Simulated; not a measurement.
Start from Bi2TeO2 (space group I4/mmm, No. 139; the known layered oxytelluride Bi2O2Te, in its relaxed cell).

```xyz
5
Lattice="-1.9834 1.9834 6.3146 1.9834 -1.9834 6.3146 1.9834 1.9834 -6.3146" Properties=species:S:1:pos:R:3 pbc="T T T"
Bi     0.0000     0.0000     4.3895
Bi     0.0000     0.0000     8.2397
O      0.0000     1.9834     3.1573
O      1.9834     0.0000     3.1573
Te     0.0000     0.0000     0.0000
```

Cartesian axes are those of the cell as printed.

Computed with PBEsol/PAW, scalar-relativistic without spin-orbit coupling.

For the base:

The volume per atom comes out as 19.87 Å³ and the band gap is zero.

It is then changed as follows: uniaxial stress, 2 GPa compression along x, with the cell and atoms free to relax against it.

**Question.** Predict the new volume per atom.

**Answer.** The volume per atom falls by 0.11 Å³ to 19.76 Å³.

**Question.** What happens to the energy relative to the base?

**Answer.** The energy goes up by 2.4 meV/atom.

**Question.** What happens to the band gap?

**Answer.** The band gap is still zero.

With Bi and Te present, leaving out spin-orbit coupling can change the band edges. Load acts through the strain it causes; cell and atoms are relaxed under it. Beyond what the load breaks, stability against distortions was not tested. All final runs are without spin polarisation. A zero or small gap of Bi2TeO2 can be the functional's error rather than a property of the material.
